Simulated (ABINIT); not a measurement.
Input and output of a self-consistent single point for AgCl (I4mm, 2 atoms in the cell) (ABINIT).

Computed with PBE, PAW (JTH v2.0 PBE PAW) (plane waves; ABINIT).

```yaml
crystal:
  lattice:
    - [0.00000, 2.76112, 2.76112]
    - [2.76112, 0.00000, 2.76112]
    - [2.76112, 2.76112, 0.00000]
  atoms:
    - { symbol: Ag, position: [0.00905, 0.00905, 0.99095] }
    - { symbol: Cl, position: [0.50000, 0.50000, 0.50000] }
```

Reference input (self-consistent single point, DFT, PBE, plane waves, PAW (JTH v2.0 PBE PAW)): pseudos = [Ag.GGA_PBE-JTH.xml, Cl.GGA_PBE-JTH.xml]; ecut = 707 eV; pawecutdg = 1415 eV; pawxcdev = 0; occopt = 3; tsmear = 0.02 eV; ngkpt = 4 4 4; nshiftk = 1; shiftk = 0 0 0; potentials = JTH v2.0 PBE PAW; nband = 14; kptopt = 1. This run's input differs from it in these lines:

```diff
@@ -22,3 +22,3 @@
 kptopt 1
-ngkpt 4 4 4
+ngkpt 22 22 22
 nshiftk 1
```

Output, abridged:

```
--- !BeginCycle
solver: {iscf: 17, nstep: 60, nline: 4, wfoptalg: 10, }
tolerances: {tolvrs: 1.00E-11, }
...

     iter   Etot(hartree)      deltaE(h)  residm     nres2
 ETOT  1  -53.333369166726    -5.333E+01 2.321E-01 1.673E+00
 ETOT  2  -53.376760533184    -4.339E-02 2.315E-02 6.622E-01
 ETOT  3  -53.375594947467     1.166E-03 3.960E-02 1.039E-01
 ETOT  4  -53.375533193313     6.175E-05 5.547E-03 3.502E-03
 ETOT  5  -53.375544727050    -1.153E-05 1.467E-03 2.545E-04
   [... 5 lines left out ...]
 ETOT 11  -53.375546805950     5.912E-12 1.441E-04 1.909E-09
 ETOT 12  -53.375546805946     4.320E-12 1.314E-04 1.703E-10
 ETOT 13  -53.375546805945     2.629E-13 1.262E-04 5.019E-11
 ETOT 14  -53.375546805945     6.466E-13 1.103E-04 2.091E-12
 At SCF step   14       nres2   =  2.09E-12 < tolvrs=  1.00E-11 =>converged.

 Cartesian components of stress tensor (hartree/bohr^3)
  sigma(1 1)= -7.84027907E-05  sigma(3 2)=  0.00000000E+00
  sigma(2 2)= -7.84027907E-05  sigma(3 1)=  0.00000000E+00
  sigma(3 3)= -8.28227061E-05  sigma(2 1)=  0.00000000E+00

 ----iterations are completed or convergence reached----

 reduced coordinates (array xred) for    2 atoms
       0.009054000000      0.009054000000      0.990946000000
       0.500000000000      0.500000000000      0.500000000000
 cartesian forces (eV/Angstrom) at end:
    1     -0.00000000000000     0.00000000000000    -0.06594230805817
    2      0.00000000000000    -0.00000000000000     0.06594230805817
 frms,max,avg= 3.8071809E-02 6.5942308E-02   0.000E+00  0.000E+00  1.789E-06 e/A
   [... lines left out ...]
 Fermi (or HOMO) energy (eV) =   2.95593   Average Vxc (eV)= -10.17331
   [... lines left out ...]
'-kT*entropy'       : -7.50624917363171E-15
total_energy        : -5.33755473060278E+01
total_energy_eV     : -1.45242250648191E+03
...

-Cartesian components of stress tensor (GPa)         [Pressure=  2.3500E+00 GPa]
- sigma(1 1)= -2.30668935E+00  sigma(3 2)=  0.00000000E+00
- sigma(2 2)= -2.30668935E+00  sigma(3 1)=  0.00000000E+00
- sigma(3 3)= -2.43672773E+00  sigma(2 1)=  0.00000000E+00

 Calculation completed.
```

The run converged in 14 iterations. Against the reference run the free energy goes down by 6.5 meV/atom, the pressure goes from 2.52 to 2.35 GPa, the largest force moves little (0.064 to 0.066 eV/Å) and the gap on the mesh hardly changes (0.901 to 0.905 eV).

The starting cell has typed, rounded lattice constants, without a prior relaxation at this level. Its lattice was rescaled by up to half a per cent. One atom was moved a little off its site on purpose.

Cost on one core of a shared machine: roughly 10 min.
